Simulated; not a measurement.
Band structure of the (110) slab of TiSi2 (cut from a parent of space group no. 63; 12 atoms in the cell).

```
TiSi2
1.0
    3.58014     0.00000     0.00000
    0.00000     7.01529     0.00000
    0.00000     0.00000    18.17540
Si Ti
8 4
Direct
  0.25000   0.77263   0.35201
  0.75000   0.55451   0.33012
  0.25000   0.06723   0.48195
  0.75000   0.13223   0.38811
  0.25000   0.64495   0.53994
  0.75000   0.42683   0.51805
  0.25000   0.93955   0.66988
  0.75000   0.00455   0.57604
  0.25000   0.40665   0.41565
  0.75000   0.79280   0.45441
  0.25000   0.27897   0.60358
  0.75000   0.66512   0.64233
```

Computed with PBE, PAW files (plane waves).

Settings: basis.ecutwfc = 30.9 Ry; kpoints.mp_grid.grid = 9 5 1; hamiltonian.xc = pbe; hamiltonian.pseudopotentials = {kind: paw} (the program's default PAW files); scf.occupations.method = gaussian; scf.occupations.width = 0.0147 Ry; kpoints.band_path.npoints = 10; efield.axis = 3; efield.dipole_correction = true.

The starting cell comes from a database of computed structures (which also holds hypothetical and non-ambient phases and stackings), without a prior relaxation at this level. The slab is cut from that crystal, and its faces are unrelaxed. Its lattice was rescaled in the plane by a random factor within 2.5 % of one. Spin polarisation is off.

Levels in eV from the Fermi level, bands 37 to 44:
| point | 37 | 38 | 39 | 40 | 41 | 42 | 43 | 44 |
|---|---|---|---|---|---|---|---|---|
| Γ | -0.78 | -0.32 | -0.11 | -0.11 | -0.03 | 0.66 | 0.94 | 1.06 |
| X | -0.82 | -0.60 | -0.42 | -0.03 | -0.02 | 0.40 | 0.79 | 0.93 |
| S | -0.95 | -0.56 | -0.43 | -0.20 | -0.15 | 0.15 | 0.58 | 0.71 |
| Y | -0.49 | -0.24 | -0.19 | -0.03 | 0.19 | 0.33 | 0.55 | 0.58 |

Bands cross the Fermi level along this path, so the cell is metallic at this level.

Keys are those of the program.
